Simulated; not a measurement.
Start from Fe in the bcc (W type) structure (space group Im-3m, No. 229; a = 2.8316 Å; ferromagnetic). Axes: x, y, z lie along the cube axes.

(Cell as relaxed with PBE.)

Levels (PAW, earlier PAW set): PBE (420 eV, spin-orbit coupling left out); r2SCAN (500 eV, no spin-orbit coupling).

Each level relaxes its own structure.

```tsv
base	PBE	r2SCAN
volume per atom	11.35 Å³	11.76 Å³
lattice parameter a	5.351 bohr	5.414 bohr
band gap	zero	zero
largest site moment	2.22 μB	2.79 μB
```

The change: a free-standing slab of 3 layers (3 atoms, 1 a layer) is cut normal to [110], with 15 Å of vacuum and the in-plane cell held at bulk.

| quantity | PBE | r2SCAN |
|---|---|---|
| magnetic state | ferromagnetic | ? |
| excess energy per area of both faces (slab less bulk energy over the cell's area: twice a surface energy) (uncertain by up to 0.08 J/m²) | 5.0 J/m² | ? |
| largest site moment | 2.62 μB | ? |

Task: Predict the r2SCAN column.

Result: 
- magnetic state, r2SCAN: ferromagnetic
- excess energy per area of both faces (slab less bulk energy over the cell's area: twice a surface energy) (uncertain by up to 0.08 J/m²), r2SCAN: 5.0 J/m²
- largest site moment, r2SCAN: 2.94 μB

PBE's largest site moment lies 0.326 μB below r2SCAN's; the two agree on the magnetic state and excess energy per area of both faces. Neither level is exact; r2SCAN is the comparison here, not a measurement.

Other magnetic orders, which the real material may have, were not ruled out. Slab and bulk use different k-meshes, which limits the precision of the excess energy. No phonon test of stability was made.
